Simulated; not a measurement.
## CoPdO2, response to strain

Consider CoPdO2 (space group R-3m, No. 166; not spin-polarised; relaxed with 0.1 eV smearing).

```
CELL_PARAMETERS angstrom
      1.43125     0.82633     5.95285
     -1.43125     0.82633     5.95285
      0.00000    -1.65266     5.95285
ATOMIC_POSITIONS crystal
  Pd 0.00000 0.00000 0.00000
  Co 0.50000 0.50000 0.50000
  O  0.11286 0.11286 0.11286
  O  0.88714 0.88714 0.88714
```

Cartesian axes are those of the cell as printed.

Strains are applied to the cell and any free atomic positions relax.

The values are results of plane-wave PAW DFT at the PBE level (unnamed code 420 eV), no spin-orbit coupling, earlier PAW set, not measurements.

Candidates:
(a) uniaxial strain ε_yy = +0.36 %
(b) isotropic strain −3.53 %
(c) uniaxial strain ε_zz = +4.15 %
(d) isotropic strain −3.19 %

Notes on the quantities. energy relative to the base: free energy F.

Problem. Order them by energy relative to the base, lowest first.

Solution. (a) uniaxial strain ε_yy = +0.36 % (+0.1 meV/atom), (c) uniaxial strain ε_zz = +4.15 % (+25 meV/atom), (d) isotropic strain −3.19 % (+70 meV/atom), (b) isotropic strain −3.53 % (+88 meV/atom)

Stability against distortions was not tested. Seeded moments were not kept for the base. No Hubbard U is applied and the magnetic state is the run's own (CoPdO2 not spin-polarised; CoPdO2 non-magnetic); other magnetic orders, which need larger cells, were not tried and can change the gap. The final runs are not spin-polarised. An odd electron count without spin: CoPdO2.
